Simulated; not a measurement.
## How far PBE and r2SCAN part for Al, tensor shear ε_xy = +0.61 %

Consider Al in the fcc (Cu type) structure (space group Fm-3m, No. 225; a = 4.041 Å; relaxed with 0.1 eV smearing). Axes: x, y, z lie along the cube axes.

(Cell as relaxed with PBE.)

Levels (PAW, earlier PAW set): PBE (420 eV, no SOC); r2SCAN (500 eV, scalar-relativistic without spin-orbit coupling).

Each level relaxes its own structure.

```json
[
 {"base": "volume per atom", "PBE": "16.49 Å³", "r2SCAN": "15.91 Å³"},
 {"base": "lattice parameter a", "PBE": "4.041 Å", "r2SCAN": "3.992 Å"},
 {"base": "band gap", "PBE": "zero", "r2SCAN": "zero"}
]
```

The change: tensor shear ε_xy = +0.61 % (engineering shear γ = 0.0122), atoms relaxed at fixed cell.

```json
[
 {"quantity": "stress (xx, yy, zz, yz, xz, xy; compression positive)", "PBE": "(0.0, 0.0, 0.0, 0.0, 0.0, -0.3) GPa", "r2SCAN": "?"},
 {"quantity": "energy relative to the base (free energy F)", "PBE": "+0.2 meV/atom", "r2SCAN": "?"},
 {"quantity": "shortest interatomic distance", "PBE": "2.840 Å", "r2SCAN": "?"}
]
```

Problem. What does r2SCAN give?

Solution. 
- stress (xx, yy, zz, yz, xz, xy; compression positive), r2SCAN: (0.0, 0.0, 0.0, 0.0, 0.0, -0.5) GPa
- energy relative to the base (free energy F), r2SCAN: +0.3 meV/atom
- shortest interatomic distance, r2SCAN: 2.806 Å

PBE's shortest interatomic distance lies 0.034 Å above r2SCAN's (1.2 %). Neither level is exact; r2SCAN is the comparison here, not a measurement.

The cells carry an imposed strain or load. Stability against distortions was not tested.
